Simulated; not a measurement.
Input and output of a self-consistent single point for CoO (R3m, 4 atoms in the cell) (unnamed code).

Computed with PBE, harder PAW files (source: dft) (plane waves; the unnamed code).

The change in words: lattice scaled by 0.98; basis.ecutwfc: 420 eV → 790 eV; hamiltonian.pseudopotentials: {kind: paw} (the program's default PAW files) → {kind: paw, source: dft}. Reference geometry:
```xyz
4
Lattice="4.2387 2.1193 2.1193 2.1193 4.2387 2.1193 2.1193 2.1193 4.2387" Properties=species:S:1:pos:R:3 pbc="T T T"
Co     0.0289     0.0289     0.0289
Co     4.2387     4.2387     4.2387
O      2.1193     2.1193     2.1193
O      6.3580     6.3580     6.3580
```
Moments meant for the start (each program seeds them in its own way; μB, in the order of the atoms Co Co O O): 3.0 -3.0 0.0 0.0.

Reference input (self-consistent single point, DFT, PBE, plane waves, PAW files): basis.ecutwfc = 420 eV; kpoints.mp_grid.grid = 8 8 8; hamiltonian.xc = pbe; hamiltonian.pseudopotentials = {kind: paw} (the program's default PAW files); magnetization.spin_polarized = true; scf.occupations.method = fermi_dirac; scf.occupations.width = 0.05 eV. This run's input differs from it in these lines:

Unnamed-code input:
```diff
@@ -3,5 +3,5 @@
   lattice:
-    - [4.23870000, 2.11935000, 2.11935000]
-    - [2.11935000, 4.23870000, 2.11935000]
-    - [2.11935000, 2.11935000, 4.23870000]
+    - [4.15392600, 2.07696300, 2.07696300]
+    - [2.07696300, 4.15392600, 2.07696300]
+    - [2.07696300, 2.07696300, 4.15392600]
   atoms:
@@ -12,3 +12,3 @@
 basis:
-  ecutwfc: 420.0
+  ecutwfc: 790.0
 kpoints:
@@ -17,3 +17,3 @@
   xc: pbe
-  pseudopotentials: { paw: { folder: ./paw }, kind: paw }
+  pseudopotentials: { kind: paw, source: dft }
 magnetization:
```

Log, with long lists cut:

```
SCF iter   1: F=—  HF=-11385.124327 eV  |F-HF|=—  |Δ(HF+E_count)|=         —  Δρ=1.30e-1 (↑1.30e-1 ↓1.30e-1)  dr2=1.36e1  dr2_m=1.60e0  M=0.009 μB ∫|m|=3.982 μB  β_m=0.30  ethr=3.10e-3  ⟨swp⟩=4.4  Hψ=14513  notcnv=0  defer=20
Mixer restart at iter 1: flushing history
all-band conjugate gradients solve this SCF's bands
preconditioner: auto → Kerker (q_TF=auto, 2.844 Å⁻¹)
   [... lines left out ...]
SCF iter  16: F=—  HF=-11384.772164 eV  |F-HF|=—  |Δ(HF+E_count)|=   2.05e-8  Δρ=6.98e-6 (↑5.04e-6 ↓6.98e-6)  dr2=3.00e-8  dr2_m=3.72e-9  M=0.002 μB ∫|m|=5.047 μB  β_m=0.96  ethr=2.24e-10  ⟨swp⟩=2.0  Hψ=7058  notcnv=0  defer=399
SCF iter  17: F=-11384.772164 eV  HF=-11384.772164 eV  |F-HF|=3.92e-8  |Δ(HF+E_count)|=   5.30e-9  Δρ=7.17e-6 (↑6.71e-6 ↓7.17e-6)  dr2=4.23e-8  dr2_m=7.51e-9  M=0.002 μB ∫|m|=5.047 μB  ethr=6.51e-11  ⟨swp⟩=6.9  Hψ=16930  notcnv=0
SCF 1 converged in 17 iterations: F = -11384.772164 eV  dr2 = 4.23e-8
Magnetization: 0.0020 μB (23.0010 up, 22.9990 down)
Absolute magnetization: 5.0477 μB (∫|ρ↑−ρ↓|, with the PAW one-centre terms)
Spin contamination: 2.4214 ħ² per cell (⟨S²⟩ above its minimum at these occupations)
Per-site moments (μB) at R_I (Å): [(2.3250243488311084, 0.8452394496713536), (-2.332850055134189, 0.8567472375), (-0.009993849698064659, 0.8567472375), (0.01033433208300605, 0.8452394496713536)]
Free energy (F): -11384.772164 eV
Internal energy: -11384.714745 eV  (E = F + TS)
E sigma→0 (E₀):  -11384.743455 eV
Entropy (-TS):   -0.057419 eV (-14.355 meV/atom)
Fermi energy:    15.680740 eV
--- Forces (eV/Å), atoms counted from 1 ---
  atom   1  Co    -0.37444844    -0.37444844    -0.37444844
  atom   2  Co     0.17493581     0.17493581     0.17493581
   [... lines left out ...]
  atom   4  O      0.10439191     0.10439191     0.10439191
--- Stress (GPa, compression-positive) ---
       11.395253       4.287539       4.287539
        4.287539      11.395253       4.287539
        4.287539       4.287539      11.395253
  P = ⅓ Tr σ = 11.3953 GPa (113.953 kbar)
  The stress holds the Pulay correction. Without it, at fixed plane waves, as pw.x and ABINIT print it: P = 10.9140 GPa
```

The run converged in 17 iterations. Against the reference run the pressure goes from -1.08 to 11.40 GPa and the largest force goes from 0.546 to 0.649 eV/Å.

The starting cell has typed, rounded lattice constants, without a prior relaxation at this level. Its lattice was rescaled by up to half a per cent. One atom was moved a little off its site on purpose. For this run, on top of that: lattice scaled by 0.98. The magnetic order is the one reached from the typed start; others were not searched systematically. The unnamed code's pressure includes its estimate of the finite-basis (Pulay) stress. The cutoff lies below the one recommended for these files.

Cost on one core of a shared machine: roughly 30 s.
